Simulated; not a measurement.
# Antifluorite Be2C

Computed with r²SCAN+rVV10 (PAW).

Run with plane-wave cutoff 500 eV, 12×12×12 k mesh, gaussian smearing 0.02 eV, scalar-relativistic PAW data made under PBE.

Cell (relaxed at this level):

Be2C is modelled in the cubic space group Fm-3m (No. 225), Pearson symbol cF12. Lattice parameters: a = b = c = 4.318 Å, α = β = γ = 90.00°. Be on 8c has 4 C at 1.870 Å and 6 Be at 2.159 Å. C on 4a is surrounded by 8 Be at 1.870 Å (cubic). (Neighbours: up to the widest gap in distance over summed covalent radii, below 1.35, at either atom; cation-cation and far metal-metal contacts left out.)
(The calculation used a cell of 3 atoms; values per cell refer to that cell.)

```yaml
band_gap: 1.50 eV (on the SCF k mesh)
```

Static lattice: no zero-point or thermal effects.
